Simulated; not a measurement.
This concerns the energy of configuration A over configuration B. The value is E(A) − E(B).

Cell A: a sheet of composition MgB2H laid out as a (0001) plane of MgB2 (P6/mmm), 4 atoms, hexagonal cell of 3.08 Å (8.2 Å²), symmetry P6mm, 2.4 Å thick under 16 Å of vacuum, in-plane vectors held at the crystal's; planes from bottom to top: H | B2 | Mg, its two faces unlike (dipole correction applied); added, foreign or displaced atoms, below the bottom plane: H just below the centre of a ring of six B, which are its nearest atoms, with Mg farther off at 2.41 Å; a model cell; spin state with PBE: no moments, k-point mesh 11×11×1.
```xyz
4
Lattice="3.0775 0.0000 0.0000 -1.5387 2.6652 0.0000 0.0000 0.0000 18.6690" Properties=species:S:1:pos:R:3 pbc="T T T"
B      0.0000     1.7768     8.8065
B      1.5387     0.8884     8.8065
Mg     0.0000     0.0000    10.6841
H      0.0000     0.0000     8.2711
```

Cell B: a sheet of composition MgB2H laid out as a (0001) plane of MgB2 (P6/mmm), 4 atoms, hexagonal cell of 3.08 Å (8.2 Å²), symmetry P3m1, 2.8 Å thick under 15 Å of vacuum, in-plane vectors held at the crystal's; planes from bottom to top: B2 | Mg | H, its two faces unlike (dipole correction applied); added, foreign or displaced atoms, above the top plane: H bound to 3 Mg at 2.05 Å; a model cell; spin state with PBE: no moments, k-point mesh 11×11×1.
```yaml
crystal:
  lattice:
    - [3.07746, 0.00000, 0.00000]
    - [-1.53873, 2.66516, 0.00000]
    - [0.00000, 0.00000, 18.24912]
  atoms:
    - { symbol: B, position: [0.33333, 0.66667, 0.42956] }
    - { symbol: B, position: [0.66667, 0.33333, 0.43088] }
    - { symbol: Mg, position: [0.00000, 0.00000, 0.52734] }
    - { symbol: H, position: [0.33333, 0.66667, 0.58319] }
```

Plane-wave PAW calculations with the program, its default PAW set, cutoff 420 eV, 500 eV for r2SCAN. The structures are at rest with PBE, within the held lattices; other levels are single points on them. Neutral cells; Fermi-Dirac smearing of at most 0.05 eV in the solids, energies taken to zero width. The lattices are those relaxed with PBE or held as stated, so at other levels the solids can be strained, which adds to the spread. A dispersion term (D3(BJ), or D4 for r2SCAN) was computed beside these levels and is taken off wherever the name lacks it. Static lattices, no vibrational contributions. Values are for these cell sizes. Cell A has symmetry P6mm and got no random move, so less symmetric positions, which may lie lower, weren't tried. Cell B has symmetry P3m1 and got no random move, so less symmetric positions, which may lie lower, weren't tried.

**Question.** What value does r2SCAN give?

**Answer.** 1.36 eV for A less B, so B lies lower.

**Question.** How does the value move with the functional?

**Answer.** 
```tsv
Level	value (eV)	less r2SCAN
PBE	1.11	-0.25
```

The levels span 0.25 eV, from PBE (1.11) to r2SCAN (1.36).
